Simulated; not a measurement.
Bader charge (e) of the atoms of the slab's upper half, from the top down, for a constructed model of the (0001) surface of hcp Hf, a pseudomorphic layer of Nb in the host's stacking (bottom of the slab: a bare face, its two planes held).

All values below come from PBE (plane waves to 420 eV, PAW).

Slab: 7 atoms, 15.7 Å thick at the start; k 13x13x1, smearing 0.1 eV, dipole-corrected; 2 atoms held, the rest relaxed; start symmetry kept, larger cells not searched; no spin, no spin-orbit, no U. It is one candidate, not shown to be the stable structure of the face.

| atom | depth (Å) | Bader charge (e) |
|---|---|---|
| Nb7 | 0.00 | -0.35 |
| Hf6 | 2.27 | 0.38 |
| Hf5 | 4.87 | -0.05 |
| Hf4 | 7.40 | 0.01 |
